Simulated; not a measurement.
Cubic perovskite RbZnF3 was calculated with BLYP (PAW).

Excerpt of the program's output:

```
Crystal: 5 atoms, lattice volume = 71.064 Å³
Basis set: ecut = 520 eV, 1935 PW (Γ), exchange–correlation on 64×64×64 points (8 copies of the dense FFT grid, shifted against one another)
Bands: 26, of which v1, the nominal top of the filled ones, is band 21 counted from 1 (20 counted from 0)
Symmetry: 48 space group operations
Space group: Pm-3m (ITA 221), of the structure as read, at distance tolerance 4.1e-5 Å
k-points: 35 of 512
Functional: x = b88, c = lyp
SCF iter   1: F=—  HF=-9045.151000 eV  |F-HF|=—  |Δ(HF+E_count)|=         —  Δρ=1.20e-2  dr2=4.62e-2
SCF iter   2: F=—  HF=-9045.138155 eV  |F-HF|=—  |Δ(HF+E_count)|=   1.28e-2  Δρ=2.55e-3  dr2=2.71e-3
  ...
SCF iter   7: F=—  HF=-9045.137900 eV  |F-HF|=—  |Δ(HF+E_count)|=   4.41e-8  Δρ=3.43e-6  dr2=7.16e-9
SCF iter   8: F=-9045.137900 eV  HF=-9045.137900 eV  |F-HF|=1.02e-10  |Δ(HF+E_count)|=   2.23e-9  Δρ=5.88e-7  dr2=2.21e-10
SCF 1 converged in 8 iterations: F = -9045.137900 eV  dr2 = 2.21e-10
SCF converged after 8 iterations
Free energy (F): -9045.137900 eV
Internal energy: -9045.137900 eV  (E = F + TS)
E sigma→0 (E₀):  -9045.137900 eV
Fermi energy:    6.215635 eV
--- Forces (eV/Å), atoms counted from 1 ---
  atom   1  Rb    -0.00000000     0.00000000     0.00000000
  atom   2  Zn     0.00000000     0.00000000    -0.00000000
  atom   3  F      0.00000000    -0.00000000    -0.00000000
  atom   4  F      0.00000000    -0.00000000    -0.00000000
  atom   5  F      0.00000000    -0.00000000     0.00000000
--- Stress (GPa, compression-positive) ---
        4.612628      -0.000000       0.000000
       -0.000000       4.612628       0.000000
       -0.000000       0.000000       4.612628
  P = ⅓ Tr σ = 4.6126 GPa (46.126 kbar)
```

Write an input file that could have produced this run (the log leaves some choices open).

One answer among several that fit: 
Input:
```yaml
crystal:
  lattice:
    - [4.1420637508, 0.0, 0.0]
    - [0.0, 4.1420637508, 0.0]
    - [0.0, 0.0, 4.1420637508]
  atoms:
    - { symbol: Rb, position: [0.0, 0.0, 0.0] }
    - { symbol: Zn, position: [0.5, 0.5, 0.5] }
    - { symbol: F, position: [0.5, 0.0, 0.5] }
    - { symbol: F, position: [0.0, 0.5, 0.5] }
    - { symbol: F, position: [0.5, 0.5, 0.0] }
basis:
  ecutwfc: 520
  ecutrho_ratio: 4
  xc_grid: 2
kpoints:
  mp_grid: { grid: [8, 8, 8] }
hamiltonian:
  xc: blyp
  dispersion: none
  pseudopotentials: { kind: paw }
scf:
  occupations: { method: fermi_dirac, width: 0.01 }
  convergence: { dr2_threshold: 0.0000000005 }
output:
  forces: true
  stress: true
  eigenvalues: true
```

The cell is one volume of an energy–volume scan, off the minimum.

The PAW data were made under PBE.
